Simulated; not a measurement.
H interstitial in TiAl (P4/mmm). Method: PBE, PAW (plane waves to 420 eV).

Input file:

Input:
```yaml
crystal:
  lattice:
    - [8.46763929, 0.0, 0.0]
    - [0.0, 8.46763929, 0.0]
    - [0.0, 0.0, 8.1529671]
  atoms:
    - { symbol: Ti, position: [0.1669300181, 0.1666666667, 0.2355046871] }
    - { symbol: Al, position: [-0.0063698183, -0.0065937267, 0.0] }
    - { symbol: Ti, position: [0.1669300181, 0.1666666667, 0.7644953129] }
    - { symbol: Al, position: [0.0019253764, 0.0017253388, 0.5] }
    - { symbol: Ti, position: [0.1668565, 0.4997355415, 0.2532694812] }
    - { symbol: Al, position: [-0.0063698183, 0.3399270601, 0.0] }
    - { symbol: Ti, position: [0.1668565, 0.4997355415, 0.7467305188] }
    - { symbol: Al, position: [0.0019253764, 0.3316079945, 0.5] }
    - { symbol: Ti, position: [0.1668565, 0.8335977918, 0.2532694812] }
    - { symbol: Al, position: [0.0014779915, 0.6666666667, 0.0] }
    - { symbol: Ti, position: [0.1668565, 0.8335977918, 0.7467305188] }
    - { symbol: Al, position: [-0.0006536542, 0.6666666667, 0.5] }
    - { symbol: Ti, position: [0.4999922025, 0.1666666667, 0.2533636468] }
    - { symbol: Al, position: [0.3401755763, -0.0066191592, 0.0] }
    - { symbol: Ti, position: [0.4999922025, 0.1666666667, 0.7466363532] }
    - { symbol: Al, position: [0.3318346333, 0.0016948843, 0.5] }
    - { symbol: Ti, position: [0.5006720562, 0.500478686, 0.2497709392] }
    - { symbol: Al, position: [0.3401755763, 0.3399524925, 0.0] }
    - { symbol: Ti, position: [0.5006720562, 0.500478686, 0.7502290608] }
    - { symbol: Al, position: [0.3318346333, 0.331638449, 0.5] }
    - { symbol: Ti, position: [0.5006720562, 0.8328546473, 0.2497709392] }
    - { symbol: Al, position: [0.3322041947, 0.6666666667, 0.0] }
    - { symbol: Ti, position: [0.5006720562, 0.8328546473, 0.7502290608] }
    - { symbol: Al, position: [0.3343811192, 0.6666666667, 0.5] }
    - { symbol: Ti, position: [0.8338552579, 0.1666666667, 0.2531791519] }
    - { symbol: Al, position: [0.6668758803, 0.0013045827, 0.0] }
    - { symbol: Ti, position: [0.8338552579, 0.1666666667, 0.7468208481] }
    - { symbol: Al, position: [0.6669068994, -0.0008508875, 0.5] }
    - { symbol: Ti, position: [0.8330412308, 0.5004842399, 0.2498399334] }
    - { symbol: Al, position: [0.6668758803, 0.3320287506, 0.0] }
    - { symbol: Ti, position: [0.8330412308, 0.5004842399, 0.7501600666] }
    - { symbol: Al, position: [0.6669068994, 0.3341842208, 0.5] }
    - { symbol: Ti, position: [0.8330412308, 0.8328490934, 0.2498399334] }
    - { symbol: Al, position: [0.6668746468, 0.6666666667, 0.0] }
    - { symbol: Ti, position: [0.8330412308, 0.8328490934, 0.7501600666] }
    - { symbol: Al, position: [0.6668329544, 0.6666666667, 0.5] }
    - { symbol: H, position: [0.1674185483, 0.1666666667, 0.0] }
  host:
    repeats: [3, 3, 2]
    atoms:
      - { symbol: Ti, position: [0.5, 0.5, 0.5] }
      - { symbol: Al, position: [0.0, 0.0, 0.0] }
basis:
  ecutwfc: 420
  ecutrho_ratio: 4
  xc_grid: 2
kpoints:
  mp_grid: { grid: [4, 4, 5], shift: [0.5, 0.5, 0.0] }
hamiltonian:
  xc: pbe
  dispersion: none
  pseudopotentials: { kind: paw }
scf:
  n_extra_bands: 37
  occupations: { method: fermi_dirac, width: 0.05 }
checkpoint:
  read: qp0m0.run
  write: qp0m0.mesh.run
  write_every: 1000
  write_wavefunctions: false
output:
  forces: true
  eigenvalues: true
  eigenstates:
    kpoints:
      - [0.0, 0.0, 0.0]
    e_range: [-1.0, 1.0]
    localisation: true
```

Output (later SCF tables left out, long numbers rounded):

```
WARN dft: RAYON_NUM_THREADS=4 ignored (pool sized by the plan → 4); use --threads N
Pseudopotentials: kind: paw
Pseudopotential: Ti, paw, valence charge 12
Pseudopotential: Al, paw, valence charge 3
Pseudopotential: H, paw, valence charge 1
Functional definition: PBE
Crystal: 37 atoms, lattice volume = 584.575 Å³
Basis set: ecut = 420 eV, 11435 PW (Γ), exchange–correlation on 120×120×120 points (8 copies of the dense FFT grid, shifted against one another)
Bands: 173, of which v1, the nominal top of the filled ones, is band 136 counted from 1 (135 counted from 0)
Symmetry: 4 space group operations
Space group: Pmm2 (ITA 25), of the structure as read, at distance tolerance 8.4e-5 Å
k-points: 12 of 80 (time reversal used)
Initial density: read from a saved state, or passed on in memory by an earlier SCF of this step, an earlier step, the calling program or the single point that …
Stability of the state it starts from, as read at its close in the unpolarized treatment …
Initial wavefunctions: pseudopotential atomic-orbital guess
Eigensolver: davidson
Functional: x = pbe(κ = 0.804, μ = 0.219515), c = pbe(β = 0.066725)
iter 1 solved again at ethr=3.84e-7 eV; its pass at ethr=3.10e-3 eV (dr2=1.04e-3 eV) is discarded
SCF iter   1: F=—  HF=-54699.231701 eV  |F-HF|=—  |Δ(HF+E_count)|=         —  Δρ=1.04e-6  dr2=7.39e-9  ethr=3.84e-7  ⟨swp⟩=3.2  Hψ=13470  notcnv=0
all-band conjugate gradients solve this SCF's bands
preconditioner: auto → Kerker (q_TF=auto, 2.400 Å⁻¹)
SCF iter   2: F=—  HF=-54699.231486 eV  |F-HF|=—  |Δ(HF+E_count)|=   2.15e-4  Δρ=4.08e-7  dr2=1.06e-9  ethr=2.73e-12  ⟨swp⟩=4.8  Hψ=8555  notcnv=0
SCF iter   3: F=-54699.231486 eV  HF=-54699.231486 eV  |F-HF|=1.09e-10  |Δ(HF+E_count)|=  1.46e-10  Δρ=1.98e-7  dr2=2.83e-10  ethr=1.00e-12  ⟨swp⟩=1.0  Hψ=4200  notcnv=0
SCF 1 converged in 3 iterations: F = -54699.231486 eV  dr2 = 2.83e-10
NSCF: frozen V_eff on 1 k-points
SCF converged after 3 iterations
Free energy (F): -54699.231486 eV
Harris-Foulkes:  -54699.231486 eV  (|F-HF|=1.09e-10)
Internal energy: -54698.956227 eV  (E = F + TS)
E sigma→0 (E₀):  -54699.093857 eV
Entropy (-TS):   -0.275259 eV (-7.439 meV/atom)
Fermi energy:    11.022256 eV
--- Per-component energies (eV) ---
  E_band       = -2955.840356
  E_kinetic    = 5353.553920
  E_local      = -19379.155303  (includes V_loc(G=0)·N_el)
  E_nonlocal   = 345.336523
  E_hartree    = 8311.506056
  E_xc         = -2489.951533
  E_vxc        = -2742.930306  (∫ρ·V_xc dr)
  E_paw        = -27280.452397  (= ΣΔE_a)
  E_vpaw       = -3155.658328  (= ΣTr[D̂ρ^β])
  E_aug_tail   = 0.001126  (compensation charges beyond the density's cutoff)
  E_ewald      = -19559.794620
  E_smearing   = -0.275259  (= −TS)
  E_closure    = -0.000000  (closes the sum)
  Σ components = -54699.231486   (vs F -54699.231486, Δ=0.00e0)
  [band-id]    e_kinetic+e_local+e_nonlocal+2·e_hartree+e_vxc+e_vpaw+e_augmentation_tail = -2955.840255   (vs E_band -2955.840356, Δ=1.00e-4)
--- Forces (eV/Å), atoms counted from 1 ---
  atom   1  Ti    -0.00003763     0.00000000    -0.00048848
  atom   2  Al    -0.00019918    -0.00021367     0.00000000
  atom   3  Ti    -0.00003763     0.00000000     0.00048848
  atom   4  Al     0.00045847     0.00040991     0.00000000
  atom   5  Ti     0.00014463    -0.00231840    -0.00107092
  atom   6  Al    -0.00019918     0.00021367     0.00000000
  atom   7  Ti     0.00014463    -0.00231840     0.00107092
  atom   8  Al     0.00045847    -0.00040991     0.00000000
  atom   9  Ti     0.00014463     0.00231840    -0.00107092
  atom  10  Al     0.00156913     0.00000000     0.00000000
  atom  11  Ti     0.00014463     0.00231840     0.00107092
  atom  12  Al    -0.00080179     0.00000000     0.00000000
  atom  13  Ti    -0.00245368     0.00000000    -0.00175016
  atom  14  Al     0.00008108     0.00001109     0.00000000
  atom  15  Ti    -0.00245368     0.00000000     0.00175016
  atom  16  Al    -0.00041879     0.00066058     0.00000000
  atom  17  Ti    -0.00013319    -0.00025237    -0.00006612
  atom  18  Al     0.00008108    -0.00001109     0.00000000
  atom  19  Ti    -0.00013319    -0.00025237     0.00006612
  atom  20  Al    -0.00041879    -0.00066058     0.00000000
  atom  21  Ti    -0.00013319     0.00025237    -0.00006612
  atom  22  Al    -0.00102776     0.00000000     0.00000000
  atom  23  Ti    -0.00013319     0.00025237     0.00006612
  atom  24  Al     0.00104678     0.00000000     0.00000000
  atom  25  Ti     0.00215371     0.00000000    -0.00046378
  atom  26  Al     0.00025154     0.00128898     0.00000000
  atom  27  Ti     0.00215371     0.00000000     0.00046378
  atom  28  Al    -0.00013764    -0.00092898     0.00000000
  atom  29  Ti     0.00057510    -0.00035845    -0.00073559
  atom  30  Al     0.00025154    -0.00128898     0.00000000
  atom  31  Ti     0.00057510    -0.00035845     0.00073559
  atom  32  Al    -0.00013764     0.00092898     0.00000000
  atom  33  Ti     0.00057510     0.00035845    -0.00073559
  atom  34  Al     0.00005618     0.00000000     0.00000000
  atom  35  Ti     0.00057510     0.00035845     0.00073559
  atom  36  Al     0.00025531     0.00000000     0.00000000
  atom  37  H     -0.00284002     0.00000000     0.00000000
  max |Σ_I F_I| component: 2.32e-7 eV/Å
--- Band table (eV; the first three rows and the last of 12) ---
  k-point 0: bands = [bands 125 to 146 of 173] ["10.2598", "10.2858", "10.3783", "10.4489", "10.5203", "10.5323", "10.5804", "10.6979", "10.7606", "10.7684", "10.8402", "10.8723", "10.8745", "10.8921", "10.9207", "11.1091", "11.4358", "11.4634", "11.5965", "11.6421", "11.8684", "12.0785"]
  k-point 1: bands = [bands 125 to 146 of 173] ["10.2782", "10.3599", "10.4280", "10.4726", "10.4866", "10.5702", "10.6144", "10.6750", "10.7398", "10.7626", "10.7770", "10.8515", "10.8848", "10.9239", "10.9489", "11.5115", "11.5863", "11.6017", "11.6544", "11.6563", "11.7180", "11.7286"]
  k-point 2: bands = [bands 125 to 146 of 173] ["10.3082", "10.3832", "10.3956", "10.6483", "10.6882", "10.6905", "10.6960", "10.7120", "10.7514", "10.7635", "10.8306", "10.8528", "10.9163", "11.0179", "11.0194", "11.1382", "11.2086", "11.2698", "11.2905", "11.4064", "11.9056", "11.9981"]
  k-point 11: bands = [bands 125 to 146 of 173] ["10.6779", "10.7357", "10.7984", "10.8237", "10.8386", "10.8585", "10.8720", "10.9106", "10.9770", "10.9929", "11.0019", "11.1425", "11.1603", "11.2903", "11.3379", "11.3732", "11.3889", "11.4869", "11.5434", "11.5507", "11.5810", "11.8433"]
```
